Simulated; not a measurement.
```yaml
crystal:
  lattice:
    - [23.00000, 0.00000, 0.00000]
    - [0.00000, 21.50000, 0.00000]
    - [0.00000, 0.00000, 4.57571]
  atoms:
    - { symbol: Ti, position: [0.25983, 0.50186, 0.00000] }
    - { symbol: Ti, position: [0.31116, 0.38336, 0.00000] }
    - { symbol: Ti, position: [0.31402, 0.46120, 0.50000] }
    - { symbol: Ti, position: [0.31613, 0.61354, 0.00000] }
    - { symbol: Ti, position: [0.38143, 0.27656, 0.00000] }
    - { symbol: Ti, position: [0.37560, 0.34711, 0.50000] }
    - { symbol: Ti, position: [0.37436, 0.50078, 0.00000] }
    - { symbol: Ti, position: [0.37229, 0.57889, 0.50000] }
    - { symbol: Ti, position: [0.37840, 0.72155, 0.00000] }
    - { symbol: Ti, position: [0.43781, 0.38322, 0.00000] }
    - { symbol: Ti, position: [0.43787, 0.46164, 0.50000] }
    - { symbol: Ti, position: [0.43654, 0.61600, 0.00000] }
    - { symbol: Ti, position: [0.43842, 0.69171, 0.50000] }
    - { symbol: Ti, position: [0.50000, 0.27289, 0.00000] }
    - { symbol: Ti, position: [0.50000, 0.34226, 0.50000] }
    - { symbol: Ti, position: [0.50000, 0.50000, 0.00000] }
    - { symbol: Ti, position: [0.50000, 0.57677, 0.50000] }
    - { symbol: Ti, position: [0.50000, 0.73323, 0.00000] }
    - { symbol: Ti, position: [0.56219, 0.38322, 0.00000] }
    - { symbol: Ti, position: [0.56213, 0.46164, 0.50000] }
    - { symbol: Ti, position: [0.56346, 0.61600, 0.00000] }
    - { symbol: Ti, position: [0.56158, 0.69171, 0.50000] }
    - { symbol: Ti, position: [0.61857, 0.27656, 0.00000] }
    - { symbol: Ti, position: [0.62440, 0.34711, 0.50000] }
    - { symbol: Ti, position: [0.62564, 0.50078, 0.00000] }
    - { symbol: Ti, position: [0.62771, 0.57889, 0.50000] }
    - { symbol: Ti, position: [0.62160, 0.72155, 0.00000] }
    - { symbol: Ti, position: [0.68884, 0.38336, 0.00000] }
    - { symbol: Ti, position: [0.68598, 0.46120, 0.50000] }
    - { symbol: Ti, position: [0.68387, 0.61354, 0.00000] }
    - { symbol: Ti, position: [0.74017, 0.50186, 0.00000] }
```

Computed with PBE (plane waves to 420 eV, PAW). Mesh 1×1×14. No spin polarisation, so a magnetic state wasn't tested. It repeats along c; a and b span vacuum. A model structure. It keeps the symmetry and period of its start, so it need not be a minimum against all distortions. Buckling under compression is shut out by symmetry and the short period.

Say what this body is, and give its properties.

Bare Ti wire along [0001], 31 atoms a period. An idealised model, cut from the bulk lattice.
| Item | Result |
|---|---|
| largest distance between nuclei across the axis | 11.05 Å |
| energy over the bulk Ti | +813 meV/atom |
| PBE gap | none (under 0.01 eV) |
| work function (PBE) | 3.31 eV |
| axial stiffness dF/dε | 124 nN |
